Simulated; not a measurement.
# Stacking variants in As

Consider As in the A7 type structure (space group R-3m, No. 166; a = 3.783 Å, c = 10.109 Å (hexagonal axes); layered).

Each stacking is fully relaxed; shifts [u, v] are in units of the layer's in-plane vectors (at 120° in hexagonal layers), while a₁, a₂ are such vectors taken at 60°.

Level of theory: plane-wave PAW DFT at the PBE-D3(BJ) level (unnamed code 420 eV), scalar-relativistic without spin-orbit coupling.

Notes on the quantities. energy relative to the base: σ→0; to 0.01 eV only: unlike meshes or grids.

```csv
case,energy relative to the base,volume per atom,band gap
base,0.00 eV/atom,20.89 Å³,zero
"two layers a cell, second turned by 180° and shifted by [0, 0], start P6_3mc",+0.05 eV/atom,22.72 Å³,zero
"two layers a cell, second shifted by (a₁+a₂)/3, start P-3m1",+0.08 eV/atom,24.38 Å³,zero
"one layer a cell, next layer shifted by [0, 0], start P-3m1",+0.07 eV/atom,23.26 Å³,zero
"two layers a cell, second turned by 180° and shifted by 2(a₁+a₂)/3, start P6_3/mmc",+0.14 eV/atom,28.73 Å³,0.44 eV
"one layer a cell, next layer shifted by (a₁+a₂)/3, start R-3m",+0.14 eV/atom,28.38 Å³,0.37 eV
```

The base has no gap but was solved on a k-mesh chosen for an insulator (11×11×11), which is coarse for it; the other cases with no gap had 15×15 points in the plane. Whether these cells are dynamically stable was not tested.
